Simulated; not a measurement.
Base system: ZnS in the zinc blende structure (space group F-43m, No. 216; a = 5.357 Å).

It is then changed as follows: hydrostatic tension (pressure −1 GPa).

Levels (PAW): PBEsol (420 eV, no spin-orbit coupling); r2SCAN (500 eV, spin-orbit coupling left out).

The geometry is relaxed with PBEsol.

| Property | Result |
|---|---|
| PBEsol lowest conduction level above the VBM at special points | Γ 2.03 eV; X 3.20 eV; L 3.21 eV; K 3.97 eV |
| PBEsol hole mass | 0.18, 0.67, 0.67 mₑ (at Γ) |
| PBEsol pressure | -9.9 kbar |

With r2SCAN at the same geometry, the lowest conduction level above the VBM at special points changes from Γ 2.03 eV; X 3.20 eV; L 3.21 eV; K 3.97 eV to Γ 2.73 eV; X 3.69 eV; L 3.83 eV; K 4.49 eV; the hole mass (degenerate bands, along [100]) becomes 0.22, 0.68, 0.68 mₑ (at Γ) (PBEsol: 0.18, 0.67, 0.67 mₑ (at Γ)); the pressure rises by 14.1 kbar, from -9.9 kbar to 4.2 kbar.

Single points use the geometry relaxed with PBEsol. Their cutoffs differ, which shifts pressures a little. The levels and masses belong to the bands next to the band gap. Load acts through the strain it causes; cell and atoms are relaxed under it. Masses are band curvatures over ±0.01 Å⁻¹ around the edge. No phonon test of stability was made.
